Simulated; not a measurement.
A periodic model of amorphous Cu$_{10}$Ni$_{10}$Pd$_{10}$Pt$_{10}$P$_{10}$: The frame is taken from the quench, at a set temperature of 300 K (mean kinetic temperature of the stretch 310 K), run with the CHGNet potential and a short-range wall. The volume is set by the preparation, not predicted. It is a model cell: composition and starting density were chosen by hand, and all elements were melted together. Levels lie close to the Fermi energy in this frame, and no moments were tried. The stretch lasted under a few ps.

```
CELL_PARAMETERS angstrom
      8.71537     0.00000     0.00000
      0.00000     8.71537     0.00000
      0.00000     0.00000     8.71537
ATOMIC_POSITIONS crystal
  Cu 0.46589 0.33777 0.05681
  Cu 0.66142 0.26009 0.23795
  Cu 0.12924 0.99543 0.52723
  Cu 0.95263 0.84454 0.35915
  Cu 0.68196 0.59899 0.70396
  Cu 0.40222 0.33094 0.35339
  Cu 0.91142 0.36552 0.12403
  Cu 0.85252 0.85930 0.89481
  Cu 0.43213 0.54879 0.87021
  Cu 0.48696 0.27628 0.77868
  Ni 0.35737 0.79545 0.99186
  Ni 0.58562 0.79395 0.18172
  Ni 0.13424 0.38435 0.44610
  Ni 0.35394 0.49720 0.61481
  Ni 0.03175 0.25354 0.66843
  Ni 0.20396 0.37005 0.17383
  Ni 0.66467 0.84686 0.46976
  Ni 0.26456 0.75990 0.45142
  Ni 0.90998 0.78592 0.63019
  Ni 0.88785 0.50429 0.56037
  Pd 0.38735 0.59834 0.22781
  Pd 0.66016 0.01334 0.72311
  Pd 0.52889 0.05312 0.00939
  Pd 0.01510 0.12849 0.94712
  Pd 0.64470 0.33359 0.54184
  Pd 0.29273 0.05225 0.80725
  Pd 0.08864 0.85939 0.08869
  Pd 0.94474 0.54217 0.85118
  Pd 0.75387 0.25605 0.87877
  Pd 0.70830 0.55400 0.32449
  Pt 0.15343 0.78291 0.78156
  Pt 0.82337 0.09307 0.46367
  Pt 0.06082 0.14223 0.26767
  Pt 0.03343 0.59874 0.26904
  Pt 0.30895 0.96991 0.26363
  Pt 0.79634 0.99838 0.15524
  Pt 0.20396 0.36797 0.87578
  Pt 0.44627 0.78278 0.69843
  Pt 0.69112 0.53502 0.01900
  Pt 0.43220 0.07578 0.52696
  P  0.49787 0.64888 0.46825
  P  0.58264 0.76280 0.91391
  P  0.57606 0.00420 0.30620
  P  0.88697 0.32806 0.38010
  P  0.26676 0.15352 0.07526
  P  0.84381 0.71912 0.13125
  P  0.18872 0.58586 0.02868
  P  0.09710 0.62795 0.57947
  P  0.92506 0.04398 0.71646
  P  0.28097 0.26949 0.61143
```

These are PBE, scalar-relativistic without spin-orbit coupling (plane waves to 420 eV, PAW) values and carry that method's errors. Sampling: one k-point at (1/4, 1/4, 1/4); Fermi-Dirac width 0.1 eV; no spin polarisation. One k-point is coarse where levels lie close to the Fermi energy, as here: forces can move by some tenths of an eV/Å on a denser mesh.

Q: What static pressure (without the ions' kinetic part) does the frame have on this sampling and cutoff?

A: 9.04 GPa

Q: Which atoms bear the largest forces, and how large is the r.m.s. force component?

A: Pt38 (1.94 eV/Å along [-0.18, 0.49, -0.85]), Ni17 (1.78 eV/Å along [-0.14, -0.94, 0.32]), P42 (1.61 eV/Å along [0.85, 0.45, 0.29]), Pt34 (1.59 eV/Å along [0.73, -0.67, -0.15]), Pt32 (1.53 eV/Å along [0.15, -0.68, 0.72]), Cu4 (1.40 eV/Å along [-0.21, 0.81, 0.55]), Pt35 (1.39 eV/Å along [0.74, -0.61, -0.28]), Ni14 (1.35 eV/Å along [-0.07, 0.85, -0.52]). The r.m.s. component is 0.57 eV/Å.
